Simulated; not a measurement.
TiO$_{2}$ under load (space group I4_1/amd), PBEsol, rigid bands. Condition of this run: biaxial strain xx = yy = +1.5 %, z clamped. Band gap 2.03 eV, N_c = 2.10e19 cm⁻³ and N_v = 2.09e20 cm⁻³ at 300 K, conductivity masses along z (a = (-1.91, 1.91, 4.78) Å; b = (1.91, -1.91, 4.78) Å; c = (1.91, 1.91, -4.78) Å) of 4.14 mₑ (electrons) and 1.12 mₑ (holes). Take k_BT = 0.02585 eV.

Question: What built-in voltage has an abrupt junction with N_A = 1e17 and N_D = 1e18 cm⁻³, all dopants ionised?

Answer: V_bi = E_g/e − (k_BT/e) ln(N_c N_v/(N_A N_D)) = 2.03 − 0.02585 × 10.69 = 1.75 V, for the computed gap.

Question: A film of it is 8 nm thick, with its normal along the direction named. Estimate the confinement energies in an infinite well.

Answer: ħ²π²/(2m t²) = 0.376 eV·nm²/(m/mₑ × t²) gives 1.42 meV for electrons and 5.25 meV for holes, so the gap would widen to about 2.04 eV. Finite barriers and nonparabolic bands lower this, and with several valleys or bands the heaviest mass along the normal sets the lowest level, not this average.

Question: What thermal injection velocity √(2k_BT/πm) limits a ballistic channel along the direction named?

Answer: 2.64e6 cm/s for electrons and 5.08e6 cm/s for holes, a ratio of √(m_h/m_e) = 0.520, for dilute carriers.

Rigid bands with the computed gap; masses take one relaxation time for all states. Spin-orbit coupling is left out; where it splits the top of the valence band, N_v and the p-type Seebeck coefficient come out somewhat high without it.
